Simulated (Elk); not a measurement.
**Converging the basis cutoff: Be (P-3m1, 2 atoms in the cell)**

```yaml
crystal:
  lattice:
    - [1.13928, -1.97328, 0.00000]
    - [1.13928, 1.97328, 0.00000]
    - [0.00000, 0.00000, 3.56210]
  atoms:
    - { symbol: Be, position: [0.33333, 0.66667, 0.26404] }
    - { symbol: Be, position: [0.66667, 0.33333, 0.75000] }
```

Method of the run: Elk with PBE, all-electron FP-LAPW, Elk's shipped species files, APW+lo basis with extra local orbitals.

Base settings: xctype = 20; rgkmax = 8; stype = 3; swidth = 0.00367493 Ha; ngridk = 6 6 3; gmaxvr = 14 1/bohr; nxlo = 2; lorbcnd = true; lmaxi = 2.

The second cell is the first with its lattice scaled by 0.98.

The mesh stays at the base's, so the ladder's end is converged at best in this setting alone.

Only quantities that move along the ladder and can be compared are tabulated.

The starting cell has typed, rounded lattice constants, without a prior relaxation at this level. Its lattice was rescaled by up to half a per cent. One atom was moved a little off its site on purpose. Values depend on the basis (sphere radii, cutoffs, local orbitals), which need not be converged. Without a gap this mesh is coarse (it stands for a supercell whose shortest vector is 11 Å).

Steps (rgkmax): 4.73; 5.06; 5.37; 5.66; 5.93; 6.2; 6.69; 7.16; 7.59; 8; 8.39; 8.76; 9.3; 9.8.

### Question
What is the coarsest rgkmax that holds the free energy within 0.5 meV/atom of the last step, with all finer ones?

### Answer
7.16; the step before is off by 0.82 meV/atom.

### Question
What is the coarsest rgkmax that holds the energy of the compressed cell less the first within 0.2 meV/atom of the last step, with all finer ones?

### Answer
5.93; the step before is off by 0.67 meV/atom.

| rgkmax | free energy less the last step's (meV/atom) | energy of the compressed cell less the first (meV/atom) |
|---|---|---|
| 4.73 | 53.37 | 10.23 |
| 5.06 | 25.71 | 10.27 |
| 5.37 | 8.98 | 11.66 |
| 5.66 | 5.04 | 10.99 |
| 5.93 | 3.14 | 10.33 |
| 6.2 | 2.05 | 10.15 |
| 6.69 | 0.82 | 10.39 |
| 7.16 | 0.35 | 10.37 |
| 7.59 | 0.17 | 10.32 |
| 8 | 0.06 | 10.33 |
| 8.39 | 0.03 | 10.33 |
| 8.76 | 0.02 | 10.33 |
| 9.3 | 0.00 | 10.33 |
| 9.8 | 0.00 | 10.32 |

The energy difference between the two cells stays within 1 meV/atom of the last step's from 5.66 on, the total only from 6.69 on: much of the error is common to both cells and cancels.

Left out of this page: 1 run of the series failed or unconverged.
